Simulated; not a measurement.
# Worked sum: reaction energy

Consider the reaction energy. Reaction: MgC16 (C2/m) → 10 C (graphite) + MgC6 (P6/mmm). A negative value means that the right-hand side lies lower.

MgC6 (P6/mmm), 7 atoms in the cell; this is a structure built by hand that this text hasn't matched to a measured one. Conventional cell: a = b = 4.3489 Å, c = 3.8347 Å, α = β = 90.00°, γ = 120.00°.

MgC16 (C2/m), 17 atoms in the cell; this is a structure built by hand that this text hasn't matched to a measured one. Conventional cell: a = 8.6057 Å, b = 4.9686 Å, c = 6.9186 Å, α = 90.00°, β = 90.35°, γ = 90.00°.

Setting: static, neutral cells (PAW) whose structures rest at the PBE+D3(BJ) level. The program runs with its default PAW set. Other levels take these structures, unless marked own geometry. The lattices are those relaxed with PBE+D3(BJ), so at other levels the solids can be strained, which adds to the spread. Larger cells are relaxed on a coarser mesh till forces fall under 0.03 eV/Å, which some starts already meet.

Total energies of the cells in eV, at zero smearing width. They compare only within one column; the weights balance every element.

```csv
cell,atoms,weight,r2SCAN+D4,r2SCAN+D4 (own geometry)
C (graphite),4,+5/2,-1006.96431,-1006.97076
MgC6 (P6/mmm),7,+1,-3435.18252,-3435.19102
MgC16 (C2/m),17,−1,-5952.56669,-5952.57969
```

r2SCAN+D4: 5/2 × (-1006.96431) + (-3435.18252) − (-5952.56669) = -0.027 eV.

r2SCAN+D4 (own geometry): 5/2 × (-1006.97076) + (-3435.19102) − (-5952.57969) = -0.038 eV.

What follows from the r2SCAN+D4 value: Per mole of the reaction as written, -0.027 eV × 96.485 = -2.6 kJ.
